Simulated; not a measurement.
Dielectric-response calculation of a sheet of SnS2 (3 atoms in the cell) at several settings

```xyz
3
Lattice="3.6114 0.0000 0.0000 -1.8057 3.1276 0.0000 0.0000 0.0000 16.9363" Properties=species:S:1:pos:R:3 pbc="T T T"
Sn    -0.0097    -0.0079     8.4195
S     -0.0028     2.1394     9.9140
S      1.8183     0.9962     7.0710
```

Base: PBE, harder PAW files (source: dft). Its settings: basis.ecutwfc = 640 eV; kpoints.mp_grid.grid = 6 6 1; hamiltonian.xc = pbe; hamiltonian.pseudopotentials = {kind: paw, source: dft}; scf.occupations.method = cold; scf.occupations.width = 0.2 eV.

The k-point mesh listed is that of the ground state. The response is solved on a denser mesh of its own (10×10×2, its susceptibility summed on 14×14×2), so equal results below don't show that a response solved on the listed meshes would be converged.

Each line gives the change from the base single point and the result:

- scf.occupations.method: cold → fixed; scf.occupations.width: 0.2 eV → default; dielectric: default → true: ε∞ (xx, yy, zz) of the cell with its vacuum 3.36, 3.36, 1.38; Born charges (mean of the diagonal, e) Sn 3.40, S -1.72, S -1.67.
- kpoints.mp_grid.grid: 6 6 1 → 5 5 1; scf.occupations.method: cold → fixed; scf.occupations.width: 0.2 eV → default; dielectric: default → true: ε∞ (xx, yy, zz) of the cell with its vacuum 3.36, 3.36, 1.38; Born charges (mean of the diagonal, e) Sn 3.40, S -1.72, S -1.67.
- kpoints.mp_grid.grid: 6 6 1 → 4 4 1; scf.occupations.method: cold → fixed; scf.occupations.width: 0.2 eV → default; dielectric: default → true: ε∞ (xx, yy, zz) of the cell with its vacuum 3.36, 3.36, 1.38; Born charges (mean of the diagonal, e) Sn 3.40, S -1.72, S -1.67.

The starting cell was generated: these elements placed on a structure prototype, without a prior relaxation; it need not be a known phase or ordering of this composition. Its atoms were displaced at random. In the base run, forces exceed 1 eV/Å.

Frequencies and response belong to this unrelaxed cell.

Keys are those of the program.
